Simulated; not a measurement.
Sc on the 1x1 (0001) surface of hexagonal WC (cut with top plane W), one in a 2x2 cell, energies for each (29.6 Å²). Energies are against an atom of hcp Sc, without zero-point or thermal terms; each row is named by its start.

Level of theory: PBE (plane waves to 420 eV, PAW).

Slab: 29 atoms, 8.4 Å thick at the start under the adsorbate (thin: gaps and levels are the slab's own); k 6x6x1, smearing 0.1 eV, dipole-corrected; 12 atoms held, the rest relaxed; each run with such symmetry as its start has; no spin, no spin-orbit, no U, no dispersion correction.

A negative adsorption energy means that the adsorbate is more stable on the surface than in its reference. Heights count from the host atoms within 0.3 Å of the top one.

```json
[
 {"starting site": "top W", "E_ads (eV)": "[?]", "height (Å)": "[?]", "nearest host atom (Å)": "W 2.45", "bonded to": "1 W", "Δ work function (eV)": "-2.23", "lateral drift (Å)": "0.0"},
 {"starting site": "over C at depth 1.4 Å", "E_ads (eV)": "0.39", "height (Å)": "2.22", "nearest host atom (Å)": "W 2.81", "bonded to": "3 W", "Δ work function (eV)": "-2.74", "lateral drift (Å)": "0.0"},
 {"starting site": "hollow W-W-W", "E_ads (eV)": "0.29", "height (Å)": "2.19", "nearest host atom (Å)": "W 2.79", "bonded to": "3 W", "Δ work function (eV)": "-2.71", "lateral drift (Å)": "0.0"},
 {"starting site": "bridge W-W (span 2.9 Å)", "E_ads (eV)": "0.29", "height (Å)": "2.19", "nearest host atom (Å)": "W 2.79", "bonded to": "3 W", "Δ work function (eV)": "-2.71", "lateral drift (Å)": "0.8"}
]
```

Question: Complete the blanks.

Answer: 
- top W, E_ads (eV): 0.82
- top W, height (Å): 2.37
